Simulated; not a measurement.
Band offset of ZnTe/CdSe (110) on GaSb by the potential line-up, from a (110) superlattice of 5 layers of ZnTe and 5 of CdSe (both in the zinc blende type), in-plane lattice that of GaSb; the cell holds Zn5Te5Cd5Se5 (CdSe held in this type, which need not be the stable form); the substrate's cell, relaxed on its own mesh, departs from cubic by 0.3 %. Offsets are the edge of CdSe less that of ZnTe.

Level of theory: PBE (plane waves to 420 eV, PAW). Scalar-relativistic, without spin–orbit coupling; with elements this heavy it can move edges by tenths of an eV. Its k-point mesh 6×4×1, Fermi–Dirac width 0.01 eV.

```csv
quantity (eV),ZnTe,CdSe
valence edge over the bulk's mean potential (PBE),0.599,0.339
conduction edge over the same (PBE),1.608,0.815
```

In the superlattice the mean electrostatic potential energy in CdSe lies -0.261 eV against that in ZnTe (PBE).

### Question
Work out the offsets and the type of alignment.

### Answer
Valence: 0.339 − (0.599) + (-0.261) = -0.521 eV. Conduction: 0.815 − (1.608) + (-0.261) = -1.054 eV. At this level the junction comes out narrowly as type III (broken gap). This follows from PBE's far too small gaps, which put the conduction edge of CdSe too low; the real ZnTe/CdSe junction is type II (staggered).
